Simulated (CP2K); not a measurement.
CP2K run on Hf2SbP (P1, 8 atoms in the cell): self-consistent single point.

Method of the run: CP2K with LDA (Pade form), GPW, DZVP-MOLOPT-SR-GTH basis, GTH-PADE potentials (GTH_POTENTIALS).

The change in words: atoms moved at random. Reference geometry:
```
CELL_PARAMETERS angstrom
      3.83966     0.00000     0.00000
     -1.91983     3.32524     0.00000
      0.00000     0.00000    13.21089
ATOMIC_POSITIONS crystal
  Hf 0.66667 0.33333 0.89774
  Hf 0.33333 0.66667 0.10226
  Hf 0.33333 0.66667 0.39774
  Hf 0.66667 0.33333 0.60226
  Sb 0.33333 0.66667 0.75000
  Sb 0.66667 0.33333 0.25000
  P  0.00000 0.00000 0.00000
  P  0.00000 0.00000 0.50000
```

Reference input (self-consistent single point, DFT LDA (Pade form), GPW, DZVP-MOLOPT-SR-GTH basis, GTH-PADE potentials (GTH_POTENTIALS)): CUTOFF = 500 Ry; REL_CUTOFF = 50 Ry; SMEAR/METHOD = FERMI_DIRAC; ELECTRONIC_TEMPERATURE = 1160.45 K; KPOINTS/SCHEME = MONKHORST-PACK 5 5 2; GAMMA_CENTERED = T; XC_FUNCTIONAL = PADE; Hf/BASIS_SET = DZVP-MOLOPT-SR-GTH-q12; Hf/POTENTIAL = GTH-PADE-q12; Sb/BASIS_SET = DZVP-MOLOPT-SR-GTH-q5; Sb/POTENTIAL = GTH-PADE-q5; P/BASIS_SET = DZVP-MOLOPT-SR-GTH-q5. This run's input differs from it in these lines:

```diff
@@ -70,10 +70,10 @@
       SCALED
-      Hf       0.66666700     0.33333300     0.89774000
-      Hf       0.33333300     0.66666700     0.10226000
-      Hf       0.33333300     0.66666700     0.39774000
-      Hf       0.66666700     0.33333300     0.60226000
-      Sb       0.33333300     0.66666700     0.75000000
-      Sb       0.66666700     0.33333300     0.25000000
-      P        0.00000000     0.00000000     0.00000000
-      P        0.00000000     0.00000000     0.50000000
+      Hf       0.65983100     0.33018500     0.89803800
+      Hf       0.34312500     0.68056100     0.10049400
+      Hf       0.32067600     0.66237000     0.40029100
+      Hf       0.67295000     0.34404200     0.60003100
+      Sb       0.33497800     0.65945100     0.75202300
+      Sb       0.65591100     0.31618200     0.24710800
+      P       -0.00735500     0.00161000     0.00519000
+      P        0.01988400     0.00559900     0.49682400
     &END COORD
```

Log, with long lists cut:

```
 SCF WAVEFUNCTION OPTIMIZATION

  Step     Update method      Time    Convergence         Total energy    Change
     1 NoMix/Diag. 0.30E+00      -     1.39261929      -224.2650056795 -2.24E+02
     2 Broy./Diag. 0.30E+00      -     0.08274611      -221.2348370333  3.03E+00
     3 Broy./Diag. 0.30E+00      -     0.07614344      -222.4628521361 -1.23E+00
     4 Broy./Diag. 0.30E+00      -     0.03342031      -222.9753692852 -5.13E-01
     5 Broy./Diag. 0.30E+00      -     0.01430983      -223.1284494183 -1.53E-01
     6 Broy./Diag. 0.30E+00      -     0.00245702      -223.1494657402 -2.10E-02
   [... 6 lines left out ...]
    13 Broy./Diag. 0.30E+00      -     0.00000269      -223.1070721739 -1.59E-05
    14 Broy./Diag. 0.30E+00      -     0.00000045      -223.1070705913  1.58E-06
    15 Broy./Diag. 0.30E+00      -     0.00000015      -223.1070685061  2.09E-06
    16 Broy./Diag. 0.30E+00      -     0.00000007      -223.1070682204  2.86E-07
  *** SCF run converged in    16 steps ***

  Overlap energy of the core charge distribution:               0.00000000206292
  Self energy of the core charge distribution:               -346.86270122704610
  Core Hamiltonian energy:                                     75.18441352488666
  Hartree energy:                                              79.05445619743583
  Exchange-correlation energy:                                -30.48044256289085
  Electronic entropic energy:                                  -0.00279415470965
  Fermi energy:                                                 0.32369004766776

  Total energy:                                              -223.10706822039575
  Total energy (extrapolated to T->0):                       -223.10567114304092

   [... lines left out ...]

 STRESS| Analytical stress tensor [bar]
 STRESS|                        x                   y                   z
 STRESS|      x       -1.46471250192E+05  -1.91106955710E+03  -1.84461464551E+03
 STRESS|      y       -1.91106955710E+03  -1.44031217515E+05   3.43646746573E+02
 STRESS|      z       -1.84461464551E+03   3.43646746573E+02  -1.47861202671E+05
 STRESS| 1/3 Trace                                            -1.46121223460E+05
```

The run converged in 16 iterations. Against the reference run the free energy rises by 19.6 meV/atom, the pressure goes from -15.21 to -14.61 GPa and the largest force goes from 0.128 to 1.227 eV/Å.

The starting cell comes from a database of computed structures (which also holds hypothetical and non-ambient phases and stackings), without a prior relaxation at this level. Its lattice was rescaled by a random factor within 2.5 % of one. For this run, on top of that: atoms moved at random. Values carry the incompleteness of an atom-centred basis. With a pressure of about -15 GPa the cell is away from its equilibrium volume at this level. Forces in this geometry exceed 1 eV/Å.

Cost on one core of a shared machine: roughly 3 min.
